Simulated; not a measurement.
Structures of equal composition on the (100) surface of rock-salt TiC: a layer of Al, one atom over each C; a layer of Al, one atom over each Ti. The slabs share one bottom face, and each structure is named by its start. These are constructed structures in small cells; real faces may alloy, dewet or reconstruct in larger ones, and not all known structures of the face are among them. Slabs of about 13 Å with all that they carry, Fermi-Dirac smearing of 0.1 eV. Bottom of the slabs: a bare face, its two planes held. Relaxed from the named starts with such symmetry as they have, on meshes of like density; energies extrapolated to zero smearing; no spin-orbit coupling, no U. Spin-polarised runs, if any, are marked in brackets, and their order is one that fits the cell; the others ran without spin.

Host crystal: rock-salt TiC, a metal or without a clear band gap (PBE).

Method: PBE (plane waves to 420 eV, PAW).

Q: Put the candidates in order of energy per 1x1 cell, lowest first, for PBE.

A: a layer of Al, one atom over each C (0.000 eV), a layer of Al, one atom over each Ti (1.331 eV)
